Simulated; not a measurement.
Consider HgS (space group P3_221, No. 154; a = 4.465 Å, c = 9.758 Å; made of chains).

Method: plane-wave PAW DFT at the PBE level (unnamed code 420 eV), no spin-orbit coupling.

Carriers are added at fixed cell with a uniform background; the Fermi–Dirac width is that of 300 K.

One change was made to it. Results:

The Fermi level relative to the doped band's edge (positive inside the band; to 0.05 eV) amounts to +0.35 eV; the largest internal atomic displacement comes out as 0.057 Å.

What was done to the base?
A. electrons 5.0×10^21 cm⁻³
B. holes 3.0×10^21 cm⁻³
C. holes 1.0×10^22 cm⁻³
D. electrons 7.0×10^21 cm⁻³
E. holes 5.0×10^21 cm⁻³

C, holes 1.0×10^22 cm⁻³. For comparison, the largest internal atomic displacement in the other runs: holes 5.0×10^21 cm⁻³ gives 0.034 Å; holes 3.0×10^21 cm⁻³ gives 0.023 Å; electrons 5.0×10^21 cm⁻³ gives 0.369 Å; electrons 7.0×10^21 cm⁻³ gives 0.228 Å. The two electron-doped cells relaxed into different distortions, with Hg moving in opposite directions, so their displacements show no trend with doping.

Charged cell with a jellium background: band edges are those of the host's band count, energies are not comparable with the neutral cell, and many-body gap narrowing is missing. Whether these cells are dynamically stable was not tested. No dispersion term is included, though the crystal is made of layers, chains or molecules, so its spacings can come out too wide.
